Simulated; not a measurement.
Take KNbO$_{3}$ (space group P4mm, No. 99) as the base.

```xyz
5
Lattice="3.9695 0.0000 0.0000 0.0000 3.9695 0.0000 0.0000 0.0000 4.0668" Properties=species:S:1:pos:R:3 pbc="T T T"
Nb     1.9847     1.9847     1.8240
K      0.0000     0.0000     3.7970
O      1.9847     1.9847     3.6836
O      1.9847     0.0000     1.6633
O      0.0000     1.9847     1.6633
```

Cartesian axes are those of the cell as printed.

The values are results of PBEsol (PAW, scalar-relativistic without spin-orbit coupling), not measurements.

Base values:

| Quantity | Value |
|---|---|
| Band gap | 1.57 eV |
| Smallest direct gap | 2.43 eV |
| Volume per atom | 12.82 Å³ |

Modification: compressive biaxial strain of 1.03 % in the plane normal to [001], as in epitaxy on a mismatched substrate; the out-of-plane cell vector and the atoms relax.

### Question
What does the calculation give for the band gap after the change?

### Answer
The band gap increases by 0.05 eV, from 1.57 eV to 1.62 eV.

### Question
Predict the new in-plane stress.

### Answer
The mean in-plane stress (compression positive) is +3.8 GPa.

### Question
Predict the new smallest direct gap.

### Answer
The smallest direct gap increases by 0.09 eV, from 2.43 eV to 2.52 eV.

### Question
Estimate the effect on the volume per atom.

### Answer
The volume per atom falls by 0.11 Å³ (12.82 Å³ → 12.71 Å³).

### Question
Estimate the effect on the energy relative to the base.

### Answer
The energy grows by 3.2 meV/atom.

Whether these cells are dynamically stable was not tested. This is not the structure that KNbO3 has at room temperature and ambient pressure.
